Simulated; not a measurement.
```yaml
crystal:
  lattice:
    - [0.00000, 3.16898, 3.16898]
    - [3.16898, 0.00000, 3.16898]
    - [3.16898, 3.16898, 0.00000]
  atoms:
    - { symbol: Mg, position: [0.25000, 0.25000, 0.25000] }
    - { symbol: Mg, position: [0.75000, 0.75000, 0.75000] }
    - { symbol: Si, position: [0.00000, 0.00000, 0.00000] }
```

Levels: band masses from r2SCAN with spin-orbit coupling, rigid bands; dielectric response from PBE.

### Question
How strongly do carriers couple to polar optical modes here, and what mobility does that allow at 300 K?

### Answer
electrons: mass 0.29 mₑ, α = 0.21, about 860 cm²/(V·s) by the iterated Boltzmann equation for weak coupling; holes: mass 0.42 mₑ, α = 0.26, about 490 cm²/(V·s) by the iterated Boltzmann equation for weak coupling (ε∞ 15.4, static ε 23, LO 42 meV).

Model: isotropic Fröhlich coupling of one parabolic band to one effective longitudinal optical (LO) phonon, from the dielectric constants and phonon modes at the zone centre, chosen so that α equals the sum over the polar modes. Acoustic, nonpolar, intervalley and impurity scattering are left out, and they lower the mobility further; with several valleys or bands the averaged mass is a rough stand-in. Semilocal functionals tend to overestimate ε∞, which makes α low and the mobility high.
